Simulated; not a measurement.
Starting structure for the (111) surface of ScAl3 in its 1x1 cell (cut with top plane 3 Al + Sc, bottom plane 3 Al + Sc), outermost plane spacing 2.37 Å in the ideal cut.

```yaml
crystal:
  lattice:
    - [5.80708, 0.00000, 0.00000]
    - [-2.90354, 5.02908, 0.00000]
    - [0.00000, 0.00000, 28.00000]
  atoms:
    - { symbol: Al, position: [0.33333, 0.16667, 0.28833] }
    - { symbol: Al, position: [0.83333, 0.16667, 0.28833] }
    - { symbol: Al, position: [0.83333, 0.66667, 0.28833] }
    - { symbol: Sc, position: [0.33333, 0.66667, 0.28833] }
    - { symbol: Al, position: [0.66667, 0.83333, 0.37300] }
    - { symbol: Al, position: [0.16667, 0.83333, 0.37300] }
    - { symbol: Al, position: [0.16667, 0.33333, 0.37300] }
    - { symbol: Sc, position: [0.66667, 0.33333, 0.37300] }
    - { symbol: Al, position: [0.00000, 0.50000, 0.45767] }
    - { symbol: Al, position: [0.50000, 0.50000, 0.45767] }
    - { symbol: Al, position: [0.50000, 0.00000, 0.45767] }
    - { symbol: Sc, position: [0.00000, 0.00000, 0.45767] }
    - { symbol: Al, position: [0.33333, 0.16667, 0.54233] }
    - { symbol: Al, position: [0.83333, 0.16667, 0.54233] }
    - { symbol: Al, position: [0.83333, 0.66667, 0.54233] }
    - { symbol: Sc, position: [0.33333, 0.66667, 0.54233] }
    - { symbol: Al, position: [0.66667, 0.83333, 0.62700] }
    - { symbol: Al, position: [0.16667, 0.83333, 0.62700] }
    - { symbol: Al, position: [0.16667, 0.33333, 0.62700] }
    - { symbol: Sc, position: [0.66667, 0.33333, 0.62700] }
    - { symbol: Al, position: [0.00000, 0.50000, 0.71167] }
    - { symbol: Al, position: [0.50000, 0.50000, 0.71167] }
    - { symbol: Al, position: [0.50000, 0.00000, 0.71167] }
    - { symbol: Sc, position: [0.00000, 0.00000, 0.71167] }
```

Method: PBE (plane waves to 420 eV, PAW).

Slab: 24 atoms, Al18Sc6, 11.9 Å thick at the start; k 8x8x1, smearing 0.1 eV, dipole-corrected; all atoms relaxed; held to the start's symmetry, so lower structures may exist; no spin, no spin-orbit, no U.

Question: Which atoms move most when this structure relaxes, how far, and what energy is gained?

Answer: the energy falls by 0.23 eV. Moves over a fifth of the largest (Å, atoms counted from 1):

```
atom     Δx     Δy     Δz
----  -----  -----  -----
Al1   -0.02  -0.01  -0.15
Al2    0.02  -0.01  -0.15
Al3    0.00   0.02  -0.15
Al21   0.02   0.01   0.15
Al22  -0.02   0.01   0.15
Al23   0.00  -0.02   0.15
Al5    0.02   0.01  -0.05
Al6   -0.02   0.01  -0.05
Al7    0.00  -0.03  -0.05
Al17  -0.02  -0.01   0.05
Al18   0.02  -0.01   0.05
Al19   0.00   0.03   0.05
```

Path of the relaxation:

| step | E − E_final (eV) | largest force component (eV/Å) |
|---|---|---|
| 1 | 0.227 | 0.743 |
| 2 | 0.125 | 0.686 |
| 3 | 0.002 | 0.031 |
| 4 | 0.002 | 0.032 |
| 5 | 0.000 | 0.004 |
